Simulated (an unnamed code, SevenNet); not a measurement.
# Lattice parameter a of SiO₂ (model structure, started from the tetragonal ZrO2 type, P4₂/nmc, No. 137, 6 atoms in the cell) at several levels of theory

No measured value is used here.

```
level (code)           value (Å)
---------------------  ---------
SevenNet-0                 2.840
SevenNet-l3i5              2.841
LDA (unnamed code)               2.819
PBE (unnamed code)               2.837
PBEsol (unnamed code)            2.821
PBE-D3(BJ) (unnamed code)        2.835
r²SCAN (unnamed code)            2.825
r²SCAN+rVV10 (unnamed code)      2.827
```

At every level the relaxed structure is no longer of the ZrO2 type: it has come apart into SiO₂ layers stacked along c, with four O around each Si. c is 4.59 Å in the starting cell and 7.7 to 9.6 Å in the relaxed ones, depending on the level. The a listed here lies within the layers, and so varies far less. Cutoffs differ between the levels. The unnamed code's density-functional and Hartree–Fock values are scalar-relativistic unless marked +SOC, with PAW data made under PBE.

Machine-learned potentials (SevenNet-0, SevenNet-l3i5) are trained on DFT data: a solid inside that data is no test of them.

A model structure was made by putting elements into a prototype or built by hand; it is no filed structure, need not be a known phase, and can be a saddle point held by its symmetry.

The unnamed code is an electronic-structure program.
